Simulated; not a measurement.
System: interstitial O in fcc Pt (neutral cell). Calculation: PBE, PAW (plane waves to 420 eV).

Cell of 32 host sites held at the relaxed PBE lattice; a 3×3×3 k-point mesh shifted by half a step; Fermi-Dirac width 0.10 eV, spin-restricted; finite-size errors left in. Energies are static. Spin-orbit coupling is left out. Sites that were not tried may lie lower.

Barriers: single points on a 5×5×5 k-point mesh shifted by half a step at the bands' geometries.

The step: several atoms move together, O the farthest. Atoms about the jump, Cartesian Å from the middle of the jump, before and after:

```
atom     x0     y0     z0     x1     y1     z1
----  -----  -----  -----  -----  -----  -----
O1    -0.99   0.00   0.99   0.99   0.00  -0.99
Pt2    0.16  -1.15  -0.16  -0.16  -1.15   0.16
Pt3   -0.01   0.98  -1.98  -0.16   1.15  -2.14
Pt4    1.98   0.98   0.01   2.14   1.15   0.16
Pt5   -2.14   1.15  -0.16  -1.98   0.98  -0.01
Pt6    0.16   1.15   2.14   0.01   0.98   1.98
Pt7   -0.01   2.97   0.01   0.01   2.97  -0.01
Pt8    2.03  -1.01  -2.03   2.14  -1.15  -2.14
Pt9   -1.98  -0.98  -1.98  -1.98  -0.98  -1.98
Pt10   1.98  -0.98   1.98   1.98  -0.98   1.98
Pt11  -2.14  -1.15   2.14  -2.03  -1.01   2.03
Pt12   1.98   2.97  -1.98   1.98   2.97  -1.98
Pt13  -2.00   3.02  -2.03  -2.03   3.02  -2.00
Pt14   2.03   3.02   2.00   2.00   3.02   2.03
Pt15  -1.98   2.97   1.98  -1.98   2.97   1.98
```

Where do these atoms stand at the saddle point, and how high is it?


```json
[
 {"atom": "O1", "x": "0.01", "y": "0.51", "z": "-0.02"},
 {"atom": "Pt2", "x": "0.00", "y": "-1.42", "z": "-0.01"},
 {"atom": "Pt3", "x": "0.01", "y": "1.06", "z": "-2.14"},
 {"atom": "Pt4", "x": "2.13", "y": "1.06", "z": "-0.02"},
 {"atom": "Pt5", "x": "-2.11", "y": "1.06", "z": "-0.01"},
 {"atom": "Pt6", "x": "0.00", "y": "1.06", "z": "2.10"},
 {"atom": "Pt7", "x": "0.01", "y": "3.09", "z": "-0.01"},
 {"atom": "Pt8", "x": "1.95", "y": "-1.00", "z": "-1.96"},
 {"atom": "Pt9", "x": "-1.94", "y": "-1.00", "z": "-1.96"},
 {"atom": "Pt10", "x": "1.95", "y": "-1.00", "z": "1.93"},
 {"atom": "Pt11", "x": "-1.94", "y": "-1.00", "z": "1.93"},
 {"atom": "Pt12", "x": "2.01", "y": "2.96", "z": "-2.02"},
 {"atom": "Pt13", "x": "-2.00", "y": "2.96", "z": "-2.02"},
 {"atom": "Pt14", "x": "2.01", "y": "2.96", "z": "1.99"},
 {"atom": "Pt15", "x": "-2.00", "y": "2.96", "z": "1.99"}
]
```
It lies 1.52 eV above the start and 1.52 eV above the end. The saddle point's order was not checked, and it lies on a symmetry element of the cell, where a band can be held.
